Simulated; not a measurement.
## Smallest direct gap on the k points sampled of ZnSnP2 (I-42d, No. 122, 8 atoms in the cell; start mp-4175) at several levels of theory

No measured value is used here.

```json
[
 {"level (code)": "LDA", "value (eV)": "0.81", "cell (Å³/atom)": "21.69"},
 {"level (code)": "PBEsol", "value (eV)": "0.79", "cell (Å³/atom)": "22.28"},
 {"level (code)": "r²SCAN+rVV10", "value (eV)": "1.28", "cell (Å³/atom)": "22.37"},
 {"level (code)": "dielectric-dependent PBEsol hybrid", "value (eV)": "?", "cell (Å³/atom)": "22.28"},
 {"level (code)": "r²SCAN0", "value (eV)": "2.55", "cell (Å³/atom)": "22.28"}
]
```

### Question
Complete the blanks.

### Answer

- dielectric-dependent PBEsol hybrid, value (eV): 1.21

Computed values are for a static lattice. Spin–orbit coupling is included only where a level's name says +SOC; with heavier elements it mostly lowers gaps and can invert bands.  Values are at the level's own equilibrium cell; dielectric-dependent PBEsol hybrid at the PBEsol cell; r²SCAN0 at the PBEsol cell. Cutoffs and k meshes differ between the levels. The program's density-functional and Hartree–Fock values are scalar-relativistic unless marked +SOC, with PAW data made under PBE.

A start named mp-… is a Materials Project structure, which need not be a measured phase.
